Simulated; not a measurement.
A computed series for NbH2: response to strain and stress

The reference is NbH₂ in the CdI2 type structure (space group P-3m1, No. 164; a = 3.0056 Å, c = 3.2989 Å; relaxed with 0.1 eV smearing). Axes: x lies along a and z along c of the hexagonal cell.

Atoms relax in every strained cell; under biaxial strain the out-of-plane vector relaxes, under stress the whole cell.

The values are results of PBE-D3(BJ) (plane waves to 420 eV, PAW, spin-orbit coupling left out), not measurements.

| variant | volume per atom | pressure | space group |
|---|---|---|---|
| base | 8.60 Å³ | 0.0 GPa | P-3m1 (No. 164) |
| biaxial strain −2.77 %, plane normal [001] | 8.33 Å³ | 5.7 GPa | P-3m1 (No. 164) |
| biaxial strain −1.08 %, plane normal [001] | 8.50 Å³ | … | P-3m1 (No. 164) |
| biaxial strain −0.92 %, plane normal [001] | 8.51 Å³ | … | P-3m1 (No. 164) |
| biaxial strain −0.58 %, plane normal [001] | 8.55 Å³ | 1.1 GPa | P-3m1 (No. 164) |
| biaxial strain +0.61 %, plane normal [001] | 8.66 Å³ | -1.0 GPa | P-3m1 (No. 164) |
| uniaxial strain ε_xx = −1.23 % | 8.50 Å³ | 1.6 GPa | C2/m (No. 12) |
| 0.5 GPa uniaxial tension along z | 8.63 Å³ | – | P-3m1 (No. 164) |
| tensor shear ε_yz = +3.03 % | 8.59 Å³ | -0.1 GPa | C2/m (No. 12) |
| tensor shear ε_xy = +2.31 % | 8.60 Å³ | 0.0 GPa | P-1 (No. 2) |

Question: What belongs in the blanks?

Answer: 
- biaxial strain −1.08 %, plane normal [001], pressure: 2.0 GPa
- biaxial strain −0.92 %, plane normal [001], pressure: 1.7 GPa

Relaxations keep the symmetry that start and load share; stability was not tested. Under tensor shear ε_yz = +3.03 % the cell ends below the base's energy or with stress of the wrong sign: the atoms slid into a distortion or the cell is elastically unstable, so the base is not a stable minimum at this level. NbH2 in this structure type is a model phase that may not exist.

The program is a quantum-chemistry and plane-wave code.
